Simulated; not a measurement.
A computed series for CdS: response to strain

Base system: CdS in the zinc blende structure (space group F-43m, No. 216; a = 5.927 Å). Axes: x, y, z lie along the cube axes.

Strains are applied to the cell and any free atomic positions relax; under biaxial strain the out-of-plane vector relaxes too.

Computed with PBE (PAW; 420 eV plane waves; no spin-orbit coupling).

Candidates:
(a) strain tensor (xx, yy, zz, yz, xz, xy) = (−2.96, +1.21, −0.24, −0.79, +0.80, −0.24) %
(b) isotropic strain +1.96 %
(c) biaxial strain +2.39 %, plane normal [110], relaxed out of plane
(d) isotropic strain +4.69 %

Before the change:

```
Property   Result
--------  -------
Band gap  1.04 eV
```

### Question
Order them by band gap, highest first.

### Answer
(a) strain tensor (xx, yy, zz, yz, xz, xy) = (−2.96, +1.21, −0.24, −0.79, +0.80, −0.24) % (1.00 eV), (b) isotropic strain +1.96 % (0.91 eV), (c) biaxial strain +2.39 %, plane normal [110], relaxed out of plane (0.86 eV), (d) isotropic strain +4.69 % (0.73 eV)

A biaxial case was relaxed in a doubled cell and then solved in the primitive one. Whether these cells are dynamically stable was not tested.
